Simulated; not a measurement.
A structure of hexagonal La2O3 (0 0 1) on germanium (1 1 1) (film strained to the substrate, faces as cut) off equilibrium:

```yaml
crystal:
  lattice:
    - [4.07443, -0.00020, -0.00700]
    - [-2.03628, 3.52724, 0.04276]
    - [-0.14048, 1.95892, 20.93586]
  atoms:
    - { symbol: Ge, position: [0.09981, 0.45869, 0.99300] }
    - { symbol: Ge, position: [0.05639, 0.51949, 0.11597] }
    - { symbol: Ge, position: [0.37829, 0.15992, 0.15427] }
    - { symbol: Ge, position: [0.32857, 0.05791, 0.27462] }
    - { symbol: Ge, position: [0.65164, 0.70035, 0.31437] }
    - { symbol: Ge, position: [0.64389, 0.66887, 0.43462] }
    - { symbol: Ge, position: [0.96538, 0.30660, 0.47956] }
    - { symbol: Ge, position: [0.49698, 0.37390, 0.58406] }
    - { symbol: La, position: [0.47567, 0.31759, 0.86456] }
    - { symbol: La, position: [0.18992, 0.74679, 0.72393] }
    - { symbol: O, position: [0.82207, 0.01289, 0.81695] }
    - { symbol: O, position: [0.52360, 0.41770, 0.71274] }
    - { symbol: O, position: [0.24803, 0.87364, 0.61471] }
    - { symbol: O, position: [0.41495, 0.26943, 0.98259] }
    - { symbol: O, position: [0.12774, 0.62873, 0.90905] }
```

Calculation: PBE (plane waves to 420 eV, PAW). No spin–orbit coupling; the runs are not spin-polarised. Its k-point mesh 7×7×1, Fermi–Dirac width 0.05 eV.

**Question.** What forces act on the atoms (eV/Å, in the order given), and what is the pressure?

**Answer.** 
```json
[
 {"atom": "Ge1", "Fx": "0.142", "Fy": "0.185", "Fz": "0.214"},
 {"atom": "Ge2", "Fx": "0.034", "Fy": "-0.073", "Fz": "-0.098"},
 {"atom": "Ge3", "Fx": "0.007", "Fy": "0.059", "Fz": "-0.026"},
 {"atom": "Ge4", "Fx": "0.025", "Fy": "-0.012", "Fz": "0.043"},
 {"atom": "Ge5", "Fx": "-0.001", "Fy": "0.056", "Fz": "-0.015"},
 {"atom": "Ge6", "Fx": "0.017", "Fy": "0.065", "Fz": "-0.061"},
 {"atom": "Ge7", "Fx": "-0.030", "Fy": "-0.029", "Fz": "0.079"},
 {"atom": "Ge8", "Fx": "0.001", "Fy": "-0.278", "Fz": "-0.258"},
 {"atom": "La9", "Fx": "-0.011", "Fy": "0.006", "Fz": "0.278"},
 {"atom": "La10", "Fx": "-0.027", "Fy": "-0.002", "Fz": "-0.372"},
 {"atom": "O11", "Fx": "-0.016", "Fy": "-0.013", "Fz": "-0.257"},
 {"atom": "O12", "Fx": "0.004", "Fy": "0.035", "Fz": "0.446"},
 {"atom": "O13", "Fx": "0.015", "Fy": "0.167", "Fz": "0.191"},
 {"atom": "O14", "Fx": "-0.045", "Fy": "-0.068", "Fz": "0.048"},
 {"atom": "O15", "Fx": "-0.114", "Fy": "-0.098", "Fz": "-0.212"}
]
```

Pressure: -1.20 GPa.
